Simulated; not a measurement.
Input and output of a self-consistent single point for Sb2Te3 (R-3m, 5 atoms in the cell) (unnamed code).

Method of the run: PBEsol, default PAW files made with PBE (plane waves; the unnamed code).

```
CELL_PARAMETERS angstrom
      2.11516     1.22119    10.41134
     -2.11516     1.22119    10.41134
      0.00000    -2.44238    10.41134
ATOMIC_POSITIONS crystal
  Sb 0.60420 0.60420 0.60420
  Sb 0.39580 0.39580 0.39580
  Te 0.78254 0.78254 0.78254
  Te 0.21746 0.21746 0.21746
  Te 0.00000 0.00000 0.00000
```

Reference input (self-consistent single point, DFT, PBE, plane waves, default PAW files): basis.ecutwfc = 420 eV; kpoints.mp_grid.grid = 4 4 4; hamiltonian.xc = pbe; hamiltonian.pseudopotentials = {kind: paw} (the program's default PAW files); scf.occupations.method = gaussian; scf.occupations.width = 0.05 eV. This run's input differs from it in these lines:

Unnamed-code input:
```diff
@@ -18,3 +18,3 @@
 hamiltonian:
-  xc: pbe
+  xc: pbesol
   pseudopotentials:
```

The program printed (abridged):

```
SCF iter   1: F=—  HF=-33521.318161 eV  |F-HF|=—  |Δ(HF+E_count)|=         —  Δρ=2.24e-3  dr2=8.83e-3  ethr=1.77e-3  ⟨swp⟩=9.5  Hψ=2628  notcnv=0  defer=4
all-band conjugate gradients solve this SCF's bands
preconditioner: auto → Resta (q_TF=auto, 2.417 Å⁻¹)
SCF iter   2: F=—  HF=-33521.312689 eV  |F-HF|=—  |Δ(HF+E_count)|=   5.47e-3  Δρ=1.20e-3  dr2=2.08e-3  ethr=1.13e-5  ⟨swp⟩=2.0  Hψ=909  notcnv=0  defer=13
   [... lines left out ...]
SCF iter   4: F=—  HF=-33521.312480 eV  |F-HF|=—  |Δ(HF+E_count)|=   7.92e-5  Δρ=1.70e-4  dr2=6.01e-5  ethr=1.29e-6  ⟨swp⟩=1.9  Hψ=644  notcnv=0  defer=13
SCF iter   5: F=—  HF=-33521.312484 eV  |F-HF|=—  |Δ(HF+E_count)|=   3.60e-6  Δρ=7.53e-5  dr2=1.50e-5  ethr=7.70e-8  ⟨swp⟩=2.0  Hψ=899  notcnv=0  defer=13
SCF iter   6: F=—  HF=-33521.312488 eV  |F-HF|=—  |Δ(HF+E_count)|=   4.06e-6  Δρ=1.83e-5  dr2=9.77e-7  ethr=1.93e-8  ⟨swp⟩=2.1  Hψ=755  notcnv=0  defer=13
SCF iter   7: F=-33521.312488 eV  HF=-33521.312488 eV  |F-HF|=1.18e-8  |Δ(HF+E_count)|=   5.50e-7  Δρ=5.03e-6  dr2=5.32e-8  ethr=1.28e-10  ⟨swp⟩=10.5  Hψ=3371  notcnv=0
SCF 1 converged in 7 iterations: F = -33521.312488 eV  dr2 = 5.32e-8
Free energy (F): -33521.312488 eV
Internal energy: -33521.312486 eV  (E = F + TS)
E sigma→0 (E₀):  -33521.312487 eV
Entropy (-TS):   -0.000003 eV (-0.001 meV/atom)
Fermi energy:    9.229150 eV
--- Forces (eV/Å), atoms counted from 1 ---
  atom   1  Sb     0.00000000    -0.00000000     0.10437896
  atom   2  Sb     0.00000000     0.00000000    -0.10437896
  atom   3  Te     0.00000000    -0.00000000     0.26240220
  atom   4  Te     0.00000000     0.00000000    -0.26240220
  atom   5  Te     0.00000000     0.00000000     0.00000000
--- Stress (GPa, compression-positive) ---
        0.935755       0.000000       0.000000
        0.000000       0.935755      -0.000000
        0.000000      -0.000000       0.609748
  P = ⅓ Tr σ = 0.8271 GPa (8.271 kbar)
  The stress holds the Pulay correction. Without it, at fixed plane waves, as pw.x and ABINIT print it: P = 0.7966 GPa
```

The run converged in 7 iterations. Against the reference run the pressure goes from 3.38 to 0.83 GPa, the largest force goes from 0.410 to 0.262 eV/Å and the gap on the mesh goes from 0.283 to 0.240 eV.

The starting cell comes from a database of computed structures (which also holds hypothetical and non-ambient phases and stackings), without a prior relaxation at this level. Its lattice was rescaled by a random factor within 2.5 % of one. Spin-orbit coupling is off. The unnamed code's pressure includes its estimate of the finite-basis (Pulay) stress.
